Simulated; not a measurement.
**Refining one setting for Si (Fd-3m, 2 atoms in the cell)**

```yaml
crystal:
  lattice:
    - [0.00000, 2.70144, 2.70144]
    - [2.70144, 0.00000, 2.70144]
    - [2.70144, 2.70144, 0.00000]
  atoms:
    - { symbol: Si, position: [0.25000, 0.25000, 0.25000] }
    - { symbol: Si, position: [0.00000, 0.00000, 0.00000] }
```

Method: PBE0, default PAW files made with PBE (plane waves).

The starting cell comes from a database of computed structures (which also holds hypothetical and non-ambient phases and stackings), without a prior relaxation at this level. Its lattice was rescaled by a random factor within 2.5 % of one. The program's pressure includes its estimate of the finite-basis (Pulay) stress. The gap on a mesh depends on how near a mesh point falls to the conduction-band minimum, which lies between Γ and X, so it does not fall steadily as the mesh is refined.

Held fixed: basis.ecutwfc = 420 eV; hamiltonian.xc = pbe0; hamiltonian.pseudopotentials = {kind: paw} (the program's default PAW files); scf.occupations.method = fixed.

One setting was refined from run 1 to run 5; energies are per atom, relative to the last run.

| run | ΔF (meV/atom) | pressure (GPa) | gap on the mesh (eV) | k-points | iterations |
|---|---|---|---|---|---|
| 1 | 284.9 | 4.05 | 2.089 | 4 | 11 |
| 2 | 79.6 | 2.59 | 1.968 | 8 | 11 |
| 3 | 23.3 | 2.14 | 1.786 | 10 | 12 |
| 4 | 5.9 | 1.99 | 1.905 | 16 | 11 |
| 5 | 0.00 | 1.94 | 1.745 | 20 | 11 |

The setting refined is kpoints.mp_grid.grid, over 3 3 3, 4 4 4, 5 5 5, 6 6 6, 7 7 7; the table counts the k-points left after symmetry.

Keys are those of the program.
